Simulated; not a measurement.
Structure of amorphous Al$_{32}$O$_{48}$ (periodic cell):

```xyz
80
Lattice="9.8420 -0.0192 0.0625 -0.0192 9.7633 -0.1497 0.0625 -0.1497 9.8516" Properties=species:S:1:pos:R:3 pbc="T T T"
Al     6.8598     3.9217     5.6427
Al     0.8268     2.3075     4.3728
Al     5.1464     8.4362     2.6849
Al     5.6541     5.3714     2.2589
Al     5.4848     1.5477     3.7935
Al     2.8313     1.5834     1.7079
Al     7.9171     5.0101     0.3987
Al     0.2421     9.6946     1.5519
Al     6.6439     6.6680     4.8968
Al     3.1385     4.7271     1.6586
Al     5.0490     6.6506     9.6309
Al     7.4967     0.1017     2.2423
Al     5.1688     0.0333     0.0708
Al     4.1010     3.9493     4.7672
Al     9.1180     9.1332     4.7305
Al     5.4355     3.8864     8.4152
Al     2.5456     0.4934     8.6083
Al     0.2984     1.2295     7.2780
Al     0.9100     6.0893     8.7049
Al     2.3258     3.4454     7.3581
Al     2.2456     9.2692     3.6988
Al     8.5640     6.9004     6.6748
Al     4.7618     8.6790     6.9005
Al     8.0446     3.1703     2.7940
Al     0.9490     3.0525     0.1011
Al     8.0608     7.5804     9.6110
Al     4.2910     6.0409     6.4976
Al     7.5496     0.2405     7.6318
Al     1.5733     8.0561     6.5618
Al     2.3613     7.4138     1.1609
Al     7.7512     2.1332     9.7554
Al     4.9503     1.6898     6.8464
O      6.8472     2.8750     4.1555
O      4.4587     2.2365     5.1411
O      9.1199     6.0943     9.4976
O      8.8787     0.4884     6.2058
O      1.5922     2.0240     8.4388
O      1.9035     5.8863     1.8109
O      6.0029     6.8584     3.2282
O      1.9704     1.2832     3.5196
O      1.0118     1.2945     0.9460
O      7.3153     4.6874     2.1378
O      1.4839     4.4341     8.6115
O      9.1104     3.5624     0.4732
O      3.8714     8.8156     3.8319
O      6.7372     6.5705     0.2709
O      7.7815     5.4280     5.9662
O      8.1905     7.6858     5.0830
O      5.5780     7.3256     6.0910
O      3.2157     7.4868     6.6107
O      1.1360     2.4580     6.0968
O      0.4408     6.7295     7.0134
O      4.1336     7.6157     1.2723
O      4.0100     2.8988     7.9482
O      1.1803     9.4524     7.5796
O      6.3925     0.0179     3.6846
O      4.6412     5.1635     0.7523
O      3.7159     0.3836     7.2767
O      6.4584     0.9152     9.1375
O      1.0589     8.7106     4.9312
O      1.9380     7.3327     9.3368
O      4.1877     4.5143     3.1080
O      5.4492     5.0146     5.2729
O      9.5602     3.2490     3.6234
O      1.5912     8.7082     2.1148
O      3.0458     4.6123     6.0506
O      8.7530     1.3987     8.4562
O      4.9016     5.5601     8.1137
O      6.1002     9.1034     1.2309
O      6.3112     3.0116     7.0131
O      3.4599     0.6042     0.2323
O      2.4201     3.2442     1.1401
O      6.0612     0.2385     6.6372
O      7.6333     1.8070     1.6857
O      6.8520     3.6880     9.4494
O      4.4645     1.6528     2.3914
O      8.6566     8.9504     0.8522
O      5.0489     8.2350     8.6664
O      7.9694     8.1594     7.8998
O      9.0977     0.1022     3.2800
```

Level of theory: PBE, scalar-relativistic without spin-orbit coupling (plane waves to 420 eV, PAW).

A CHGNet melt-quench gave the starting glass, which DFT then relaxed. O atoms were pushed apart under 1.9 Å during the dynamics, to hinder bonds among them. The hot cell started wider than the set density and was brought back towards it in steps. It is the lowest in DFT energy of 2 quenches. It is a model cell: composition and starting density were chosen by hand, and all elements were melted together. No dispersion term was used. Its density started from a set value of 2.97 and ended at 2.86 g/cm³. The simulated quench (nominally 340 K/ps over its main leg) is rapid and tends to freeze in more defects than a deposited or slowly cooled glass has. Values belong to this one cell and scatter from quench to quench. Volume and shape were free in the relaxation.

Cut-offs for bonds: Al-Al 2.66 Å, Al-O 2.22 Å, O-O 1.58 Å. Two cations that share two anions don't count as bonded, nor two that share one unless they lie closer than Al-Al 2.59 Å.

Question: Give the coordination numbers, mean bond lengths and angles.

Answer: 
| Quantity | Value |
|---|---|
| Mean coordination of Al by anions | 4.41 (1 with 3, 17 with 4, 14 with 5) |
| Mean coordination of O | 2.94 (5 with 2, 41 with 3, 2 with 4) |
| Mean Al-O bond | 1.833 Å (spread 0.078 Å, 141 counted) |
| Bond angle at Al | mean 107.8°, spread 21.2° |
| Bond angle at O | mean 117.0°, spread 16.2° |

Question: List the pairs of like atoms that count as bonded by the rules above.

Answer: There are none by these rules.
